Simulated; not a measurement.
(Hf,Ta)N alloys, rock salt start, 16-atom cells

Cells and atoms relaxed. Order is of the mixed sites (0 random, negative unlike neighbours favoured); cells of high symmetry are ordered arrangements. Sheared cells and those that changed their type are left out. Enthalpies are against end members in the rock salt type. The rock salt type need not be the stable form of TaN, so that mixing against the stable forms can cost more.

All values below come from PBE (plane waves to 420 eV, PAW). No spin–orbit coupling; the runs are not spin-polarised.

| site fractions | space group | order in the first shell | volume (Å³/atom) | mixing enthalpy (meV a site of the first mixed sublattice) |
|---|---|---|---|---|
| (1) Hf 0.250, Ta 0.750 | Cmmm | -0.11 | 10.99 | -23 |
| (2) Hf 0.500, Ta 0.500 | Imma | -0.17 | 11.24 | -9 |
| (3) Hf 0.500, Ta 0.500 | Fd-3m | 0.00 | 11.23 | -26 |
| (4) Hf 0.500, Ta 0.500 | P4/mmm | -0.33 | 11.23 | ___ |
| (5) Hf 0.500, Ta 0.500 | Imma | -0.17 | 11.24 | -9 |

**Question.** Fill in the missing entries.

**Answer.** 
- (4) Hf 0.500, Ta 0.500, mixing enthalpy (meV a site of the first mixed sublattice): 7
